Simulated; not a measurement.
Start of a relaxation of (ZnSe)7/(MgS)7 wurtzite (11-20) superlattice on ZnSe (ZnSe and MgS held in this type, which need not be the stable form):

```xyz
56
Lattice="7.0103 0.0000 0.0000 0.0000 6.6466 0.0000 0.0000 0.0000 28.1336" Properties=species:S:1:pos:R:3 pbc="T T T"
Zn     0.0000     0.0000     0.0000
Se     0.0000     2.4991     0.0000
Zn     4.6735     3.3233     0.0000
Se     4.6735     5.8225     0.0000
Zn     3.5051     0.0000     2.0239
Se     3.5051     2.4991     2.0239
Zn     1.1684     3.3233     2.0239
Se     1.1684     5.8225     2.0239
Zn     0.0000     0.0000     4.0477
Se     0.0000     2.4991     4.0477
Zn     4.6735     3.3233     4.0477
Se     4.6735     5.8225     4.0477
Zn     3.5051     0.0000     6.0716
Se     3.5051     2.4991     6.0716
Zn     1.1684     3.3233     6.0716
Se     1.1684     5.8225     6.0716
Zn     0.0000     0.0000     8.0955
Se     0.0000     2.4991     8.0955
Zn     4.6735     3.3233     8.0955
Se     4.6735     5.8225     8.0955
Zn     3.5051     0.0000    10.1194
Se     3.5051     2.4991    10.1194
Zn     1.1684     3.3233    10.1194
Se     1.1684     5.8225    10.1194
Zn     0.0000     0.0000    12.1433
Se     0.0000     2.4991    12.1433
Zn     4.6735     3.3233    12.1433
Se     4.6735     5.8225    12.1433
Mg     3.5051     0.0000    14.1528
S      3.5051     2.4991    14.1528
Mg     1.1684     3.3233    14.1528
S      1.1684     5.8225    14.1528
Mg     0.0000     0.0000    16.1480
S      0.0000     2.4991    16.1480
Mg     4.6735     3.3233    16.1480
S      4.6735     5.8225    16.1480
Mg     3.5051     0.0000    18.1432
S      3.5051     2.4991    18.1432
Mg     1.1684     3.3233    18.1432
S      1.1684     5.8225    18.1432
Mg     0.0000     0.0000    20.1384
S      0.0000     2.4991    20.1384
Mg     4.6735     3.3233    20.1384
S      4.6735     5.8225    20.1384
Mg     3.5051     0.0000    22.1336
S      3.5051     2.4991    22.1336
Mg     1.1684     3.3233    22.1336
S      1.1684     5.8225    22.1336
Mg     0.0000     0.0000    24.1288
S      0.0000     2.4991    24.1288
Mg     4.6735     3.3233    24.1288
S      4.6735     5.8225    24.1288
Mg     3.5051     0.0000    26.1240
S      3.5051     2.4991    26.1240
Mg     1.1684     3.3233    26.1240
S      1.1684     5.8225    26.1240
```

All values below come from PBE (plane waves to 420 eV, PAW). No spin–orbit coupling. Its k-point mesh 4×4×1, Fermi–Dirac width 0.01 eV.

Held fixed: cell quantities a, b, angles; free forces relaxed under 0.02 eV/Å.

Q: What does it relax into, and how much energy is released?

A: The energy falls by 0.277 eV, and the end has space group Pmc2_1, which the start had and the run cannot lower.

```xyz
56
Lattice="7.0103 0.0000 0.0000 0.0000 6.6466 0.0000 0.0000 0.0000 28.2109" Properties=species:S:1:pos:R:3 pbc="T T T"
Zn     0.0352    -0.0578    -0.0049
Se    -0.0351     2.4312     0.0406
Zn     4.6383     3.2655    -0.0049
Se     4.7087     5.7545     0.0406
Zn     3.5255    -0.0580     2.0512
Se     3.4871     2.4317     2.0321
Zn     1.1480     3.2654     2.0512
Se     1.1864     5.7550     2.0321
Zn     0.0095    -0.0571     4.0576
Se    -0.0098     2.4304     4.0722
Zn     4.6641     3.2662     4.0576
Se     4.6834     5.7538     4.0722
Zn     3.5094    -0.0542     6.0883
Se     3.4999     2.4331     6.0883
Zn     1.1641     3.2691     6.0883
Se     1.1736     5.7564     6.0883
Zn     0.0095    -0.0571     8.1191
Se    -0.0098     2.4304     8.1044
Zn     4.6641     3.2662     8.1191
Se     4.6834     5.7538     8.1044
Zn     3.5255    -0.0580    10.1255
Se     3.4871     2.4317    10.1445
Zn     1.1480     3.2654    10.1255
Se     1.1864     5.7550    10.1445
Zn     0.0352    -0.0578    12.1816
Se    -0.0351     2.4312    12.1360
Zn     4.6383     3.2655    12.1816
Se     4.7087     5.7545    12.1360
Mg     3.4685     0.0687    14.1936
S      3.5278     2.5490    14.1554
Mg     1.2050     3.3920    14.1936
S      1.1457     5.8724    14.1554
Mg    -0.0225     0.0678    16.1672
S      0.0119     2.5578    16.1880
Mg     4.6961     3.3912    16.1672
S      4.6616     5.8811    16.1880
Mg     3.4955     0.0683    18.1929
S      3.5082     2.5613    18.1779
Mg     1.1780     3.3916    18.1929
S      1.1653     5.8847    18.1779
Mg    -0.0045     0.0646    20.1938
S     -0.0020     2.5579    20.1938
Mg     4.6780     3.3880    20.1938
S      4.6755     5.8812    20.1938
Mg     3.4955     0.0683    22.1947
S      3.5082     2.5613    22.2097
Mg     1.1780     3.3916    22.1947
S      1.1653     5.8847    22.2097
Mg    -0.0225     0.0678    24.2204
S      0.0119     2.5578    24.1996
Mg     4.6961     3.3912    24.2204
S      4.6616     5.8811    24.1996
Mg     3.4685     0.0687    26.1939
S      3.5278     2.5490    26.2322
Mg     1.2050     3.3920    26.1939
S      1.1457     5.8724    26.2322
```
